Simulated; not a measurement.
Base system: MgB2 (space group P6/mmm, No. 191; a = 3.0753 Å, c = 3.5248 Å; relaxed with 0.1 eV smearing). Axes: x lies along a and z along c of the hexagonal cell.

Level of theory: plane-wave PAW DFT at the PBE level (unnamed code 420 eV), no spin-orbit coupling.

The change: uniaxial strain ε_zz = −1.00 %, all other strain components held at zero; the atoms relax in the strained cell.

Task: Predict the stress tensor and what it implies for the stiffness.

Result: Stress of the strained cell less that of the base (GPa, compression positive):
```
    0.4     0.0     0.0
    0.0     0.4     0.0
    0.0     0.0     2.7
```

Then −Δσ_ii/ε with ε = -0.0100 gives relaxed-ion elastic constants: C33 ≈ 269 GPa, C13 ≈ 36 GPa and C23 ≈ 36 GPa.

No phonon test of stability was made. All final runs are without spin polarisation.
